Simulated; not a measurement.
Take InAs in the zinc blende structure (space group F-43m, No. 216; a = 6.186 Å) as the base. Axes: x, y, z lie along the cube axes.

Structures relaxed with PBE, PAW, 420 eV (no SOC).

Base:

Simulated powder pattern, Cu Kα, λ = 1.54184 Å (kinematic, ideal powder, no thermal factors, no anomalous dispersion; the 10 strongest lines at most, above 2 %, up to 2θ = 90°):

```json
[
 {"2θ (°)": "24.93", "I/Imax (%)": "100", "hkl": "(111)"},
 {"2θ (°)": "28.86", "I/Imax (%)": "4.1", "hkl": "(200)"},
 {"2θ (°)": "41.28", "I/Imax (%)": "75", "hkl": "(220)"},
 {"2θ (°)": "48.83", "I/Imax (%)": "47", "hkl": "(311)"},
 {"2θ (°)": "59.80", "I/Imax (%)": "12", "hkl": "(400)"},
 {"2θ (°)": "65.80", "I/Imax (%)": "19", "hkl": "(331)"},
 {"2θ (°)": "75.25", "I/Imax (%)": "24", "hkl": "(422)"},
 {"2θ (°)": "80.71", "I/Imax (%)": "14", "hkl": "(511)"},
 {"2θ (°)": "89.65", "I/Imax (%)": "8.0", "hkl": "(440)"}
]
```

Now apply this change: uniaxial strain ε_zz = +3.00 %, all other strain components held at zero; the atoms relax in the strained cell.

How do the reflections move or split?


Simulated powder pattern, Cu Kα, λ = 1.54184 Å (kinematic, ideal powder, no thermal factors, no anomalous dispersion; the 10 strongest lines at most, above 2 %, up to 2θ = 90°):

| 2θ (°) | I/Imax (%) | hkl |
|---|---|---|
| 24.69 | 100 | (111) |
| 40.65 | 51 | (220) |
| 41.28 | 24 | (202) |
| 47.59 | 17 | (131) |
| 48.69 | 31 | (311) |
| 59.80 | 7.9 | (400) |
| 64.79 | 13 | (331) |
| 73.55 | 8.5 | (242) |
| 74.83 | 16 | (422) |
| 80.61 | 6.8 | (511) |

The indices refer to the base's conventional cell; one index is shown for lines that coincide. The space group is now I-4m2 (No. 119).

No phonon test of stability was made. The final runs are not spin-polarised.
